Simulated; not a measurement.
**Ni3Si: response to strain**

Take Ni3Si in the Cu3Au type structure (space group Pm-3m, No. 221; not spin-polarised; relaxed with 0.1 eV smearing) as the base.

```
CELL_PARAMETERS angstrom
      3.46161     0.00000     0.00000
      0.00000     3.46161     0.00000
      0.00000     0.00000     3.46161
ATOMIC_POSITIONS crystal
  Si 0.00000 0.00000 0.00000
  Ni 0.00000 0.50000 0.50000
  Ni 0.50000 0.00000 0.50000
  Ni 0.50000 0.50000 0.00000
```

Cartesian axes are those of the cell as printed.

Strains are applied to the cell and any free atomic positions relax; under biaxial strain the out-of-plane vector relaxes too.

The values are results of PBEsol, no SOC, not measurements.

Notes on the quantities. energy relative to the base: free energy F; pressure: mean of the normal stresses, compression positive.

```json
[
 {"case": "base", "energy relative to the base": "0 meV/atom", "pressure": "0.0 GPa", "shortest interatomic distance": "2.448 Å"},
 {"case": "biaxial strain −4.96 %, plane normal [001], relaxed out of plane", "energy relative to the base": "+71 meV/atom", "pressure": "16.2 GPa", "shortest interatomic distance": "(withheld)"},
 {"case": "biaxial strain −3.80 %, plane normal [001], relaxed out of plane", "energy relative to the base": "+39 meV/atom", "pressure": "11.6 GPa", "shortest interatomic distance": "(withheld)"},
 {"case": "biaxial strain +0.77 %, plane normal [001], relaxed out of plane", "energy relative to the base": "+1.3 meV/atom", "pressure": "-1.7 GPa", "shortest interatomic distance": "2.448 Å"},
 {"case": "biaxial strain +0.92 %, plane normal [001], relaxed out of plane", "energy relative to the base": "+1.9 meV/atom", "pressure": "(withheld)", "shortest interatomic distance": "2.448 Å"},
 {"case": "uniaxial strain ε_xx = +4.48 %", "energy relative to the base": "+22 meV/atom", "pressure": "-9.3 GPa", "shortest interatomic distance": "2.448 Å"},
 {"case": "uniaxial strain ε_zz = +1.67 %", "energy relative to the base": "+3.2 meV/atom", "pressure": "-3.8 GPa", "shortest interatomic distance": "2.448 Å"}
]
```

Complete the table.


- biaxial strain −4.96 %, plane normal [001], relaxed out of plane, shortest interatomic distance: 2.326 Å
- biaxial strain −3.80 %, plane normal [001], relaxed out of plane, shortest interatomic distance: 2.355 Å
- biaxial strain +0.92 %, plane normal [001], relaxed out of plane, pressure: -2.1 GPa

Whether these cells are dynamically stable was not tested. Seeded moments were not kept for the base. All final runs are without spin polarisation.
